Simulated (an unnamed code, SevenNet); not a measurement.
# How the lattice parameter a of HgTe (P3₁21, No. 152; start mp-358; cinnabar type, which HgTe takes under pressure, here relaxed at zero pressure; the ambient phase is zinc blende) moves with the method

No measured value is used here.

```csv
level (code),value (Å)
SevenNet-l3i5 (SevenNet),4.690
LDA (unnamed code),4.438
PBE (unnamed code),4.742
PBEsol (unnamed code),4.514
PBE-D4 (unnamed code),4.521
```

Density-functional levels without +SOC have no spin–orbit coupling. SevenNet-l3i5, LDA, PBE, PBEsol, PBE-D4: the relaxation could not lower the start's symmetry, so the cell can be a saddle point above a distorted one. The unnamed code's density-functional and Hartree–Fock values are scalar-relativistic unless marked +SOC, with PAW data made under PBE.

Machine-learned potentials (SevenNet-l3i5) are trained on DFT data, which may include these solids.

A start named mp-… is a Materials Project structure, which can be a computed phase never made.

The unnamed code is a program for electronic structure.
